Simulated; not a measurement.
Seebeck coefficient (μV/K, mean over directions) of n-type monolayer As (puckered, black-phosphorus type) against carrier density, PBE, rigid bands run with an electronic-structure code. Computed gap 0.82 eV; densities at which minority carriers matter at this gap, or further valleys turn the trend, are left out. Conductivity mass 0.41 mₑ (harmonic mean over directions), N_c = 5.7e12 cm⁻² at 300 K.

```csv
electron density,300 K,500 K,800 K
5.5e11 cm⁻²,-382,(withheld),-547
1.8e12 cm⁻²,-279,-361,-444
5.5e12 cm⁻²,-189,-272,-352
1.8e13 cm⁻²,-113,-187,(withheld)
5.5e13 cm⁻²,(withheld),-127,-176
1.8e14 cm⁻²,-47,-70,-98
```

Task: Complete the blanks.

Result: 
- 5.5e11 cm⁻², 500 K: -463
- 1.8e13 cm⁻², 800 K: -255
- 5.5e13 cm⁻², 300 K: -85

Rigid bands with a gap fixed in temperature, one relaxation time for all states, no polarons or phonon drag, and whether or not such doping can be reached. Spin-orbit coupling is left out.
